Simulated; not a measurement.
Start of a relaxation of SiC/AlN (001) superlattice on SiC, mixed-anion interfaces in a 1x2 pattern (AlN held in this type, which need not be the stable form):

```xyz
48
Lattice="3.0971 0.0000 0.0000 0.0000 6.1941 0.0000 0.0000 0.0000 26.3807" Properties=species:S:1:pos:R:3 pbc="T T T"
N      1.5485     0.0000    26.3807
C      1.5485     3.0970     0.0000
Si     1.5485     1.5485     1.0950
Si     1.5485     4.6456     1.0950
C      0.0000     1.5485     2.1899
C      0.0000     4.6456     2.1899
Si     0.0000     0.0000     3.2848
Si     0.0000     3.0970     3.2848
C      1.5485     0.0000     4.3798
C      1.5485     3.0970     4.3798
Si     1.5485     1.5485     5.4747
Si     1.5485     4.6456     5.4747
C      0.0000     1.5485     6.5697
C      0.0000     4.6456     6.5697
Si     0.0000     0.0000     7.6646
Si     0.0000     3.0970     7.6646
C      1.5485     0.0000     8.7596
C      1.5485     3.0970     8.7596
Si     1.5485     1.5485     9.8545
Si     1.5485     4.6456     9.8545
C      0.0000     1.5485    10.9495
C      0.0000     4.6456    10.9495
Si     0.0000     0.0000    12.0444
Si     0.0000     3.0970    12.0444
N      1.5485     0.0000    13.1394
C      1.5485     3.0970    13.1394
Al     1.5485     1.5485    14.2428
Al     1.5485     4.6456    14.2428
N      0.0000     1.5485    15.3462
N      0.0000     4.6456    15.3462
Al     0.0000     0.0000    16.4497
Al     0.0000     3.0970    16.4497
N      1.5485     0.0000    17.5531
N      1.5485     3.0970    17.5531
Al     1.5485     1.5485    18.6566
Al     1.5485     4.6456    18.6566
N      0.0000     1.5485    19.7600
N      0.0000     4.6456    19.7600
Al     0.0000     0.0000    20.8635
Al     0.0000     3.0970    20.8635
N      1.5485     0.0000    21.9669
N      1.5485     3.0970    21.9669
Al     1.5485     1.5485    23.0704
Al     1.5485     4.6456    23.0704
N      0.0000     1.5485    24.1738
N      0.0000     4.6456    24.1738
Al     0.0000     0.0000    25.2773
Al     0.0000     3.0970    25.2773
```

Calculation: PBE (plane waves to 420 eV, PAW). Spin–orbit coupling is left out. Its k-point mesh 8×4×1, Fermi–Dirac width 0.01 eV.

Held fixed: cell quantities a, b, angles; free forces relaxed under 0.025 eV/Å.

Question: What does it relax into, and how much energy is released?

Answer: The energy falls by 0.429 eV, and the end has space group Pmm2, which the start had and the run cannot lower.

```xyz
48
Lattice="3.0971 0.0000 0.0000 0.0000 6.1941 0.0000 0.0000 0.0000 26.4571" Properties=species:S:1:pos:R:3 pbc="T T T"
N      1.5485     0.0000    26.5487
C      1.5485     3.0971     0.0732
Si     1.5485     1.5749     1.1184
Si     1.5485     4.6192     1.1184
C      0.0000     1.5210     2.2077
C      0.0000     4.6731     2.2077
Si     0.0000     0.0000     3.3206
Si     0.0000     3.0971     3.2861
C      1.5485     0.0000     4.4128
C      1.5485     3.0971     4.3842
Si     1.5485     1.5533     5.4931
Si     1.5485     4.6409     5.4931
C      0.0000     1.5557     6.5878
C      0.0000     4.6384     6.5878
Si     0.0000     0.0000     7.6739
Si     0.0000     3.0971     7.6909
C      1.5485     0.0000     8.7632
C      1.5485     3.0971     8.7911
Si     1.5485     1.5373     9.8722
Si     1.5485     4.6568     9.8722
C      0.0000     1.5351    10.9675
C      0.0000     4.6591    10.9675
Si     0.0000     0.0000    12.0355
Si     0.0000     3.0971    12.0809
N      1.5485     0.0000    13.0896
C      1.5485     3.0971    13.0896
Al     1.5485     1.5683    14.2826
Al     1.5485     4.6258    14.2826
N      0.0000     1.5197    15.3917
N      0.0000     4.6744    15.3917
Al     0.0000     0.0000    16.5178
Al     0.0000     3.0971    16.4789
N      1.5485     0.0000    17.6208
N      1.5485     3.0971    17.5893
Al     1.5485     1.5547    18.7118
Al     1.5485     4.6394    18.7118
N      0.0000     1.5559    19.8185
N      0.0000     4.6382    19.8185
Al     0.0000     0.0000    20.9165
Al     0.0000     3.0971    20.9340
N      1.5485     0.0000    22.0183
N      1.5485     3.0971    22.0460
Al     1.5485     1.5371    23.1388
Al     1.5485     4.6570    23.1388
N      0.0000     1.5233    24.2450
N      0.0000     4.6708    24.2450
Al     0.0000     0.0000    25.3587
Al     0.0000     3.0971    25.3510
```
